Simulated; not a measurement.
Defect migration in Zn(GaS2)2 (I-4): S vacancy, charge state +2. The step: one S atom jumps into the vacancy from a nearby S site; the atom moves 3.87 Å along (-0.02, 0.53, 0.25) of the unit cell; the moving atom starts with neighbours Ga at 2.21, Ga at 2.34; Zn at 2.42 Å and ends with Ga at 2.22, Ga at 2.35; Zn at 2.40 Å. DFT values are from the program (plane-wave PAW, 420 eV unless said) in a cell of 56 host sites, spin-restricted, static, with no finite-size correction. The charge state is imposed; whether it is stable for some Fermi level was not computed. Forms of the defect that were not tried may lie lower. For the PBE band: the program found a first-order saddle point.

| Level | Forward barrier (eV) | Cost of the band or of the saddle's single point |
|---|---|---|
| CHGNet universal potential (has no charge state), its own band | 0.66 | - |
| PBE, the Γ point alone, band relaxed | 1.16 | around 29 core-minutes (rough) |
| PBE, a 2×2×2 k-point mesh shifted by half a step, same geometries | 1.32 | very roughly 3 core-minutes |
| r2SCAN at 500 eV, the Γ point alone, same geometries | 1.31 | about 80 core-seconds (a rough figure) |

The program is a code for electronic structure.
